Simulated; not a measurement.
## CuF2 (P2₁/c, No. 14)

Level of theory: PBE-D4 (plane waves, PAW).

Numerical settings: plane-wave cutoff 500 eV, spin-polarised start, scalar-relativistic PAW data made under PBE.

Cell: relaxed at this level.

```yaml
equilibrium_volume_per_atom: 11.78 Å³/atom
```

Note: the magnetic order was assumed, not searched for or taken from measurement.

The result took around 13 core-minutes (rough).

The program is a first-principles code.
